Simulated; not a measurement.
Base system: AlRu in the CsCl type structure (space group Pm-3m, No. 221; a = 3.005 Å; relaxed with 0.1 eV smearing). Axes: x, y, z lie along the cube axes.

Method: PBE (plane waves to 420 eV, PAW, spin-orbit coupling left out).

Before the change:

```
Item                            Result
-----------------------------  -------
Shortest interatomic distance  2.602 Å
```

Perturbation: biaxial strain +0.42 %, plane normal [111], relaxed out of plane (Cartesian); in-plane vectors clamped, the third vector and the atoms free.

**Question.** Estimate the effect on the in-plane stress and shortest interatomic distance.

**Answer.** The mean in-plane stress (compression positive) comes out as -1.7 GPa; the shortest interatomic distance falls by 0.007 Å to 2.595 Å.

Stability against distortions was not tested. The final runs are not spin-polarised.

The program is a quantum-chemistry and plane-wave code.
